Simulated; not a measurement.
Start from Pb in the fcc (Cu type) structure (space group Fm-3m, No. 225; a = 5.040 Å; relaxed with 0.1 eV smearing). Axes: x, y, z lie along the cube axes.

(Cell as relaxed with PBE.)

Levels (PAW): PBE (420 eV, scalar-relativistic without spin-orbit coupling); PBEsol (420 eV, no spin-orbit coupling).

Each level relaxes its own structure.

```
base                      PBE    PBEsol
-------------------  --------  --------
volume per atom      32.01 Å³  30.03 Å³
lattice parameter a  504.0 pm  493.4 pm
band gap                 zero      zero
```

The change: biaxial strain −0.68 %, plane normal [001], relaxed out of plane (Cartesian); in-plane vectors clamped, the third vector and the atoms free.

```csv
quantity,PBE,PBEsol
volume per atom,31.90 Å³,?
"pressure (mean of the normal stresses, compression positive)",0.1 GPa,?
```

Q: Given the PBE results, estimate those of PBEsol.

A: 
- volume per atom, PBEsol: 29.92 Å³
- pressure (mean of the normal stresses, compression positive), PBEsol: 0.2 GPa

PBE's volume per atom lies 1.972 Å³ above PBEsol's (6.6 %). Neither level is exact; PBEsol is the comparison here, not a measurement.

No phonon test of stability was made.
